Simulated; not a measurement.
# Tl, response to strain

Consider Tl in the hcp (Mg type) structure (space group P6_3/mmc, No. 194; a = 3.4761 Å, c = 5.4715 Å; relaxed with 0.1 eV smearing). Axes: x lies along a and z along c of the hexagonal cell.

Strains are applied to the cell and any free atomic positions relax; under biaxial strain the out-of-plane vector relaxes too.

Method: PBEsol (PAW, spin-orbit coupling left out).

Notes on the quantities. pressure: mean of the normal stresses, compression positive.

| case | pressure | volume per atom |
|---|---|---|
| base | 0.0 GPa | 28.63 Å³ |
| biaxial strain −3.00 %, plane normal [001], relaxed out of plane | (withheld) | 27.88 Å³ |
| biaxial strain −2.50 %, plane normal [001], relaxed out of plane | 0.7 GPa | 28.01 Å³ |
| biaxial strain −1.50 %, plane normal [001], relaxed out of plane | (withheld) | 28.26 Å³ |
| biaxial strain −0.50 %, plane normal [001], relaxed out of plane | 0.1 GPa | 28.50 Å³ |
| biaxial strain +0.50 %, plane normal [001], relaxed out of plane | -0.1 GPa | 28.77 Å³ |
| biaxial strain +1.50 %, plane normal [001], relaxed out of plane | -0.5 GPa | 29.10 Å³ |
| biaxial strain +2.00 %, plane normal [001], relaxed out of plane | -0.6 GPa | 29.27 Å³ |
| biaxial strain +2.50 %, plane normal [001], relaxed out of plane | (withheld) | (withheld) |
| biaxial strain +3.00 %, plane normal [001], relaxed out of plane | -0.9 GPa | 29.61 Å³ |

Task: Fill in the withheld entries from the trend.

Result: 
- biaxial strain −3.00 %, plane normal [001], relaxed out of plane, pressure: 1.0 GPa
- biaxial strain −1.50 %, plane normal [001], relaxed out of plane, pressure: 0.4 GPa
- biaxial strain +2.50 %, plane normal [001], relaxed out of plane, pressure: -0.7 GPa
- biaxial strain +2.50 %, plane normal [001], relaxed out of plane, volume per atom: 29.44 Å³

No phonon test of stability was made.
